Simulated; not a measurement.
**Ge: response to strain**

Start from Ge in the diamond structure (space group Fd-3m, No. 227).

```
Ge
1.0
    0.00000     2.83720     2.83720
    2.83720     0.00000     2.83720
    2.83720     2.83720     0.00000
Ge
2
Direct
  0.00000   0.00000   0.00000
  0.25000   0.25000   0.25000
```

Cartesian axes are those of the cell as printed.

Strains are applied to the cell and any free atomic positions relax.

Method: r2SCAN (plane waves to 500 eV, PAW, spin-orbit coupling left out).

Candidates:
(a) uniaxial strain ε_zz = +1.00 %
(b) uniaxial strain ε_zz = +0.50 %
(c) uniaxial strain ε_zz = +2.00 %
(d) uniaxial strain ε_zz = +1.50 %

Notes on the quantities. energy relative to the base: free energy F.

Q: Order them by energy relative to the base, highest first.

A: (c) uniaxial strain ε_zz = +2.00 % (+3.5 meV/atom), (d) uniaxial strain ε_zz = +1.50 % (+2.0 meV/atom), (a) uniaxial strain ε_zz = +1.00 % (+0.9 meV/atom), (b) uniaxial strain ε_zz = +0.50 % (+0.2 meV/atom)

Whether these cells are dynamically stable was not tested. The real Ge has an indirect gap at ambient pressure; r2SCAN orders its close-lying valleys differently.

The program is an electronic-structure code.
